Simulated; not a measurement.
Subject: the energy of the reaction between neutral defects in BAs (zinc blende, F-43m). Reaction: cell B + B (R-3m) → cell A + As (R-3m). The sign is products less reactants.

Cell A: a supercell of 64 sites of BAs (zinc blende, F-43m) with Si on an As site (4 B at 2.03 Å); an odd number of electrons; spin state with PBE: no moments, k-point mesh 3×3×3.
```xyz
64
Lattice="9.5284 0.0000 0.0000 0.0000 9.5284 0.0000 0.0000 0.0000 9.5284" Properties=species:S:1:pos:R:3 pbc="T T T"
B      1.1916     1.1916     3.5762
B      1.1916     3.5762     1.1916
B      3.5762     1.1916     1.1916
B      3.5926     3.5926     3.5926
As     0.0000     0.0000     0.0000
As     0.0005     2.3845     2.3845
As     2.3845     0.0005     2.3845
As     2.3845     2.3845     0.0005
B      1.1926     1.1926     8.3358
B      1.1957     3.5739     5.9545
B      3.5739     1.1957     5.9545
B      3.5739     3.5739     8.3327
As     0.0000     0.0000     4.7642
As    -0.0005     2.3845     7.1438
As     2.3845    -0.0005     7.1438
As     2.3911     2.3911     4.7569
B      1.1957     5.9545     3.5739
B      1.1926     8.3358     1.1926
B      3.5739     5.9545     1.1957
B      3.5739     8.3327     3.5739
As     0.0000     4.7642     0.0000
As    -0.0005     7.1438     2.3845
As     2.3911     4.7569     2.3911
As     2.3845     7.1438    -0.0005
B      1.1916     5.9522     8.3367
B      1.1916     8.3367     5.9522
B      3.5926     5.9357     5.9357
B      3.5762     8.3367     8.3367
As     0.0000     4.7642     4.7642
As     0.0005     7.1438     7.1438
As     2.3911     4.7714     7.1373
As     2.3911     7.1373     4.7714
B      5.9545     1.1957     3.5739
B      5.9545     3.5739     1.1957
B      8.3358     1.1926     1.1926
B      8.3327     3.5739     3.5739
As     4.7642     0.0000     0.0000
As     4.7569     2.3911     2.3911
As     7.1438    -0.0005     2.3845
As     7.1438     2.3845    -0.0005
B      5.9522     1.1916     8.3367
B      5.9357     3.5926     5.9357
B      8.3367     1.1916     5.9522
B      8.3367     3.5762     8.3367
As     4.7642     0.0000     4.7642
As     4.7714     2.3911     7.1373
As     7.1438     0.0005     7.1438
As     7.1373     2.3911     4.7714
B      5.9357     5.9357     3.5926
B      5.9522     8.3367     1.1916
B      8.3367     5.9522     1.1916
B      8.3367     8.3367     3.5762
As     4.7642     4.7642     0.0000
As     4.7714     7.1373     2.3911
As     7.1373     4.7714     2.3911
As     7.1438     7.1438     0.0005
B      5.9545     5.9545     8.3327
B      5.9545     8.3327     5.9545
B      8.3327     5.9545     5.9545
B      8.3358     8.3358     8.3358
Si     4.7642     4.7642     4.7642
As     4.7569     7.1373     7.1373
As     7.1373     4.7569     7.1373
As     7.1373     7.1373     4.7569
```

Cell B: a supercell of 64 sites of BAs (zinc blende, F-43m) with Si on a B site (4 As at 2.27 Å); an odd number of electrons; spin state with PBE: no moments, k-point mesh 3×3×3.
```xyz
64
Lattice="9.5284 0.0000 0.0000 0.0000 9.5284 0.0000 0.0000 0.0000 9.5284" Properties=species:S:1:pos:R:3 pbc="T T T"
B      1.1895     1.1922     3.5716
B      1.1895     3.5716     1.1922
B      3.5731     1.1910     1.1910
B      3.5634     3.5392     3.5392
As    -0.0003     0.0003     0.0003
As    -0.0003     2.3818     2.3818
As     2.3799     0.0173     2.3648
As     2.3799     2.3648     0.0173
B      1.1895     1.1899     8.3389
B      1.1571     3.5392     5.9455
B      3.5731     1.1910     5.9552
B      3.5829     3.5392     8.3712
As    -0.0173     0.0173     4.7620
As    -0.0173     2.3648     7.1484
As     2.3821     0.0056     7.1463
As     2.3821     2.3765     4.7642
B      1.1571     5.9455     3.5392
B      1.1895     8.3389     1.1899
B      3.5731     5.9552     1.1910
B      3.5829     8.3712     3.5392
As    -0.0173     4.7620     0.0173
As    -0.0173     7.1484     2.3648
As     2.3821     4.7642     2.3765
As     2.3821     7.1463     0.0056
B      1.1571     5.9650     8.3712
B      1.1571     8.3712     5.9650
Si     3.5731     5.9552     5.9552
B      3.5634     8.3712     8.3712
As    -0.0056     4.7642     4.7642
As    -0.0056     7.1463     7.1463
As     2.2626     4.6447     7.2657
As     2.2626     7.2657     4.6447
B      5.9568     1.1899     3.5716
B      5.9568     3.5716     1.1899
B      8.3373     1.1910     1.1910
B      8.3385     3.5716     3.5716
As     4.7663     0.0173     0.0173
As     4.7663     2.3648     2.3648
As     7.1465     0.0003     2.3818
As     7.1465     2.3818     0.0003
B      5.9568     1.1922     8.3389
B      5.9892     3.5392     5.9650
B      8.3373     1.1910     5.9552
B      8.3362     3.5716     8.3389
As     4.7642     0.0056     4.7642
As     4.7642     2.3765     7.1463
As     7.1636     0.0173     7.1484
As     7.1636     2.3648     4.7620
B      5.9892     5.9650     3.5392
B      5.9568     8.3389     1.1922
B      8.3373     5.9552     1.1910
B      8.3362     8.3389     3.5716
As     4.7642     4.7642     0.0056
As     4.7642     7.1463     2.3765
As     7.1636     4.7620     2.3648
As     7.1636     7.1484     0.0173
B      5.9892     5.9455     8.3712
B      5.9892     8.3712     5.9455
B      8.3373     5.9552     5.9552
B      8.3385     8.3389     8.3389
As     4.8837     4.6447     4.6447
As     4.8837     7.2657     7.2657
As     7.1519     4.7642     7.1463
As     7.1519     7.1463     4.7642
```

Reference: As (R-3m), 2 atoms in the cell, k-point mesh 12×12×12 on the run's own vectors. Conventional cell: a = b = 3.784 Å, c = 10.104 Å, α = β = 90.00°, γ = 120.00°.

Reference: B (R-3m), 12 atoms in the cell, k-point mesh 8×8×8 on the run's own vectors. Conventional cell: a = b = 4.8609 Å, c = 12.4623 Å, α = β = 90.00°, γ = 120.00°.

All numbers come from an electronic-structure code, plane waves with PAW, the program's default PAW set, cutoff 500 eV. The structures are at rest with PBE+D3(BJ), within the held lattices; other levels are single points on them. Neutral cells; Fermi-Dirac smearing of at most 0.05 eV in the solids, energies taken to zero width. The lattices are those relaxed with PBE+D3(BJ), so at other levels the solids can be strained. Larger cells are relaxed from a start prepared with the learned potential CHGNet, on a coarser mesh till forces fall under 0.03 eV/Å, which some starts already meet. The PAW files were made for PBE and serve at the other functionals too. Space groups of crystals are read within 0.01 Å. Static lattices, no vibrational contributions. Cells are local rest points, mostly with their start's symmetry. No correction for cell size.

Question: Estimate the value that r2SCAN+D4 returns for this input.

Answer: -1.52 eV, for cell B + B (R-3m) → cell A + As (R-3m).
